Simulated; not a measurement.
Here is the system:

Host crystal: 3C silicon carbide, with a band gap (PBE, scalar-relativistic without spin-orbit coupling).

End structure of Co on the 1x1 (110) surface of 3C silicon carbide (cut with top plane C + Si), one in a 2x2 cell, started at the site 'over Si at depth 1.5 Å':

```xyz
49
Lattice="6.1943 0.0000 0.0000 0.0000 8.7600 0.0000 0.0000 0.0000 27.0000" Properties=species:S:1:pos:R:3 pbc="T T T"
C      0.0000     3.2273     9.6400
C      0.0000     7.6073     9.6400
C      3.0971     3.2273     9.6400
C      3.0971     7.6073     9.6400
Si     1.5486     2.3762     9.8826
Si     1.5486     6.7562     9.8826
Si     4.6457     2.3762     9.8826
Si     4.6457     6.7562     9.8826
C      1.5486     1.0384    11.1621
C      1.5486     5.4184    11.1621
C      4.6457     1.0384    11.1621
C      4.6457     5.4184    11.1621
Si     0.0000    -0.0299    11.1216
Si     0.0000     4.3501    11.1216
Si     3.0971    -0.0299    11.1216
Si     3.0971     4.3501    11.1216
C      0.0000     3.2647    12.7216
C      0.0000     7.6447    12.7216
C      3.0971     3.2647    12.7216
C      3.0971     7.6447    12.7216
Si     1.5486     2.1693    12.7410
Si     1.5486     6.5493    12.7410
Si     4.6457     2.1693    12.7410
Si     4.6457     6.5493    12.7410
C      1.5486     1.0498    14.2803
C      1.5486     5.4640    14.2970
C      4.6457     1.0292    14.2638
C      4.6457     5.4964    14.2994
Si     0.0061    -0.0486    14.2746
Si    -0.0123     4.3804    14.2438
Si     3.0910    -0.0486    14.2746
Si     3.1094     4.3804    14.2438
C     -0.0315     3.2289    15.7263
C      0.0281     7.6238    15.9273
C      3.1286     3.2289    15.7263
C      3.0691     7.6238    15.9273
Si     1.5486     2.2291    15.7914
Si     1.5486     6.4717    15.9533
Si     4.6457     2.1647    15.7908
Si     4.6457     6.5370    15.9619
C      1.5486     1.2262    17.4640
C      1.5486     5.2376    17.3842
C      4.6457     1.1245    17.3624
C      4.6457     5.3651    17.3900
Si     0.0014     0.2666    17.1554
Si    -0.0538     4.3983    17.2021
Si     3.0958     0.2666    17.1554
Si     3.1509     4.3983    17.2021
Co     1.5486     3.1827    18.1974
```

Slab: 49 atoms, 7.7 Å thick at the start under the adsorbate (thin: gaps and levels are the slab's own); k 3x3x1, smearing 0.01 eV, dipole-corrected; 24 atoms held, the rest relaxed; start symmetry kept, larger cells not searched; spin-polarised, ending with about 1.0 μB a cell; orders that need a larger cell were not tried, no spin-orbit, no U, no dispersion correction. At the end it is bonded to 2 C + 3 Si. In PBE it is, or lies within 0.03 eV of, the lowest of the starts that converged.

A negative adsorption energy means that the adsorbate is more stable on the surface than in its reference.

Q: Predict the adsorption energy against an atom of hcp Co, ferromagnetic from PBE.

A: 1.05 eV

Q: Predict the change of the step from the bottom to the top vacuum level, against the clean slab from PBE.

A: -0.47 eV
